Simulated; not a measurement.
## MoS2, response to strain

Take MoS₂ in the 3R-MoS2 type structure (space group R3m, No. 160; layered, stacked along the Cartesian z axis) as the base.

```
MoS2
1.0
    1.57655     0.91022     5.99710
   -1.57655     0.91022     5.99710
    0.00000    -1.82045     5.99710
Mo S
1 2
Direct
  0.00002   0.00002   0.00002
  0.75355   0.75355   0.75355
  0.57974   0.57974   0.57974
```

Cartesian axes are those of the cell as printed.

Strains are applied to the cell and any free atomic positions relax; under biaxial strain the out-of-plane vector relaxes too.

Computed with DFT with PBE-D3(BJ), PAW potentials and a 420 eV plane-wave cutoff, no spin-orbit coupling.

Candidates:
(a) uniaxial strain ε_zz = +5.87 %
(b) biaxial strain −3.27 %, plane normal [001], relaxed out of plane
(c) uniaxial strain ε_zz = −0.23 %
(d) isotropic strain −4.11 %
(e) uniaxial strain ε_yy = +5.69 %

Notes on the quantities. energy relative to the base: free energy F.

Q: Order them by energy relative to the base, lowest first.

A: (c) uniaxial strain ε_zz = −0.23 % (0.0 meV/atom), (a) uniaxial strain ε_zz = +5.87 % (+7.4 meV/atom), (b) biaxial strain −3.27 %, plane normal [001], relaxed out of plane (+35 meV/atom), (e) uniaxial strain ε_yy = +5.69 % (+36 meV/atom), (d) isotropic strain −4.11 % (+73 meV/atom)

Whether these cells are dynamically stable was not tested.
